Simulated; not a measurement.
# Worked sum: energy of configuration A over configuration B

Consider the energy of configuration A over configuration B. The value is E(A) − E(B).

A: a slab of C (diamond, Fd-3m) cut along (100), 29 atoms, square cell of 5.05 Å (25.5 Å²), symmetry Pmm2 within 0.02 Å, 6.4 Å thick under 15 Å of vacuum, in-plane vectors held at the crystal's; planes from bottom to top: H4 | C4 × 6 | H, its two faces unlike (dipole correction applied); added, foreign or displaced atoms, above the top plane and below the bottom plane: two times C2 bound through C to 2 C at 1.52 Å; four times H bound to 1 C at 1.10 Å; H with no bond to the solid, its nearest contact H···C 2.54 Å; spin state with PBE: parallel moments, net moment 1.0 μB a cell.

B: a slab of C (diamond, Fd-3m) cut along (100), 29 atoms, square cell of 5.05 Å (25.5 Å²), symmetry Pm within 0.02 Å, 6.4 Å thick under 16 Å of vacuum, in-plane vectors held at the crystal's; planes from bottom to top: H4 | C4 × 6 | H, its two faces unlike (dipole correction applied); added, foreign or displaced atoms, above the top plane and below the bottom plane and within the planes: C2 bound through C to 2 C at 1.52 Å; five times H bound to 1 C at 1.10 Å; spin state with PBE: net moment 1.0 μB a cell.

Method: PAW, neutral cells at 0 K with nuclei at rest, on structures from PBE. The program runs with its PAW set soft_1. Larger cells are relaxed from a start prepared with the learned potential CHGNet, on a coarser mesh till forces fall under 0.03 eV/Å, which some starts already meet. A dispersion term (D3(BJ), or D4 for r2SCAN) was computed beside these levels and is taken off wherever the name lacks it. No search over spin orders was made beyond those shown. Cell A has symmetry Pmm2 within 0.02 Å and got no random move, so less symmetric positions, which may lie lower, weren't tried. Cell B has symmetry Pm within 0.02 Å and got no random move, so less symmetric positions, which may lie lower, weren't tried.

Total energies of the cells in eV, at zero smearing width. They compare only within one column; the weights balance every element.

| cell | atoms | weight | PBE |
|---|---|---|---|
| A: C(100) slab with 2 C2 + 5 H | 29 | +1 | -6089.34110 |
| B: C(100) slab with C2 + 5 H | 29 | −1 | -6091.65619 |

PBE: (-6089.34110) − (-6091.65619) = 2.315 eV.
